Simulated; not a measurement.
```
CELL_PARAMETERS angstrom
      5.02081    -0.00057    -0.05647
     -2.51086     4.34790    -0.05562
      0.92286     0.87929    29.26403
ATOMIC_POSITIONS crystal
  Si 0.97272 0.43119 0.03455
  Si 0.46783 0.45322 0.16409
  Si 0.44779 0.94615 0.10125
  O  0.53431 0.77321 0.14029
  O  0.74380 0.12671 0.06671
  O  0.36482 0.18859 0.12542
  O  0.14751 0.69886 0.07362
  Si 0.93568 0.40281 0.22683
  Si 0.44096 0.44070 0.35243
  Si 0.40270 0.92121 0.28963
  O  0.19485 0.34187 0.20288
  O  0.50619 0.75919 0.32817
  O  0.67686 0.08403 0.25118
  O  0.78181 0.51309 0.18823
  O  0.33649 0.17386 0.31413
  O  0.08877 0.66806 0.26549
  Si 0.90854 0.39086 0.41520
  Si 0.40622 0.41297 0.54461
  Si 0.38076 0.89762 0.47797
  O  0.16915 0.33160 0.39136
  O  0.48557 0.71677 0.51295
  O  0.65048 0.07040 0.43919
  O  0.75527 0.50164 0.37658
  O  0.32391 0.14607 0.50578
  O  0.06048 0.65561 0.45400
  Mg 0.73988 0.44735 0.61837
  Mg 0.05895 0.10837 0.61963
  Mg 0.39721 0.78287 0.61876
  Mg 0.71803 0.10776 0.70505
  Mg 0.05179 0.77381 0.70500
  Mg 0.38594 0.44110 0.70505
  Mg 0.70617 0.76900 0.78995
  Mg 0.03919 0.43529 0.78990
  Mg 0.37265 0.10179 0.78998
  Mg 0.69276 0.42986 0.87480
  Mg 0.02797 0.09821 0.87488
  Mg 0.35954 0.76139 0.87491
  Mg 0.68015 0.09050 0.95962
  Mg 0.01336 0.75849 0.95959
  Mg 0.35031 0.42304 0.96389
  O  0.72223 0.77473 0.66250
  O  0.06020 0.44333 0.66266
  O  0.39204 0.11324 0.66243
  O  0.71257 0.43823 0.74736
  O  0.04558 0.10454 0.74722
  O  0.37897 0.77170 0.74726
  O  0.70002 0.09941 0.83226
  O  0.03304 0.76567 0.83222
  O  0.36629 0.43271 0.83205
  O  0.68655 0.75954 0.91698
  O  0.02074 0.42695 0.91717
  O  0.35399 0.09455 0.91678
```

The first 25 atoms are the substrate (SiO2-q), the rest the film (MgO-rs).

Method: PBE (plane waves to 420 eV, PAW). No spin–orbit coupling; PBE gaps are too small against experiment. Its k-point mesh 5×5×1, Fermi–Dirac width 0.05 eV.

Problem. Describe the geometry and bonding at the interfaces, and give the slope of the mean potential energy in the substrate.

Solution. A periodic stack without vacuum, rock-salt MgO (1 1 1) on alpha quartz (0 0 1) (film strained to the substrate, faces as cut): substrate slab Si9O16, film Mg15O12, surface cells [[1, 0], [0, 1]] and [[-1, 2], [-1, -1]], film strained by -3.6 and -3.6 %, faces Si/Si and Mg/Mg as cut (like faces can put a slab off its formula).
The interface area is 21.8 Å² and the period comes out as 29.28 Å. The gaps between the outermost planes at the two interfaces comes out as 2.16 and 2.07 Å. The Mg–Si contacts across the interfaces within 1.22 times the sum of covalent radii is 6, mean 2.75 Å and the spin-polarised check at this geometry is falls back to no moment. The slope of the mean potential energy in the substrate is -1.8 MV/cm × e.
